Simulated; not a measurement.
A periodic cell of GaN (wurtzite) whose third vector is tilted, so that it holds one planar fault; atoms relaxed along the normal.

```xyz
24
Lattice="3.2183 0.0000 0.0000 0.0000 5.2433 0.0000 0.5364 0.0000 16.7228" Properties=species:S:1:pos:R:3 pbc="T T T"
Ga     1.6092     0.0021     2.4239
N      1.6092     0.6487     0.6463
Ga     1.6092     2.6238     0.6313
N      1.6092     3.2704     2.4333
Ga     0.0000     0.0021    16.0915
N      0.0000     0.6487     3.3441
Ga     0.0000     2.6238     3.3438
N      0.0000     3.2704    16.0765
Ga     1.6092     0.0021     7.9107
N      1.6092     0.6487     6.0763
Ga     1.6092     2.6238     6.0766
N      1.6092     3.2704     7.9118
Ga     0.0000     0.0021     5.1728
N      0.0000     0.6487     8.8110
Ga     0.0000     2.6238     8.8121
N      0.0000     3.2704     5.1740
Ga     1.6092     0.0021    13.3790
N      1.6092     0.6487    11.5488
Ga     1.6092     2.6238    11.5500
N      1.6092     3.2704    13.3787
Ga     0.0000     0.0021    10.6462
N      0.0000     0.6487    14.2895
Ga     0.0000     2.6238    14.2989
N      0.0000     3.2704    10.6464
```

k-points: Γ-centred 8×5×2 mesh; occupations: Fermi-Dirac, 0.050 eV; spin polarisation not allowed. Spin-orbit coupling is left out.

### Question
By how much is the crystal slipped, and what fault energy does PBE give against the unslipped cell?

### Answer
On the prismatic {10-10} plane the upper crystal moved by 2/12 of 1/3<11-20>, a shift of (0.54, 0.00) Å; the fault energy is 1700 mJ/m² at the held height of the stack.
